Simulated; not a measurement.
**Effect of biaxial strain −0.52 %, plane normal [001], relaxed out of plane on AgBr**

Start from AgBr in the rock salt structure (space group Fm-3m, No. 225; a = 5.7848 Å). Axes: x, y, z lie along the cube axes.

Now apply this change: compressive biaxial strain of 0.52 % in the plane normal to [001], as in epitaxy on a mismatched substrate; the out-of-plane cell vector and the atoms relax.

Method: r2SCAN, PAW, 500 eV (no SOC). k-mesh 10×10×10 (Γ-centred); smearing 0.05 eV (Fermi–Dirac).

* **Space group**: I4/mmm (No. 139) (base Fm-3m (No. 225))
* **Shortest interatomic distance**: 2.877 Å (base 2.892 Å)
* **Energy relative to the base (free energy F)**: +0.3 meV/atom
* **Pressure (mean of the normal stresses, compression positive)**: 0.24 GPa (base 0.00 GPa)
* **Band gap**: 1.26 eV (base 1.29 eV)
* **Gap character**: indirect, N → Γ
* **Smallest direct gap**: 3.20 eV (base 3.20 eV)
* **Electron mass**: 0.22 mₑ (at Γ) (base 0.22 mₑ (at Γ))
* **Valley order (the lowest conduction-band minima on the path, energy above the VBM, named in the base's zone)**: Γ 1.26 eV; X along [100] 2.19 eV; X along [001] 2.20 eV (base Γ 1.29 eV; X along ⟨100⟩ 2.24 eV)
* **Out-of-plane strain**: +0.55 %
* **Mean in-plane stress (compression positive)**: +0.4 GPa

Final structure (turned so that z lies along the plane normal):

```yaml
crystal:
  lattice:
    - [4.06919, 0.00000, 0.00000]
    - [0.00000, 4.06919, 0.00000]
    - [2.03460, -2.03460, 2.90832]
  atoms:
    - { symbol: Br, position: [0.00000, 0.00000, 0.00000] }
    - { symbol: Ag, position: [0.50000, 0.50000, 0.00000] }
```

Cost of the whole job for the changed cell (relaxation, final SCF and bands): very roughly 50 core-seconds.

Effective masses come from finite differences of ±0.01 Å⁻¹. No phonon test of stability was made. Labels are those of the standard path for the cell's own space group.
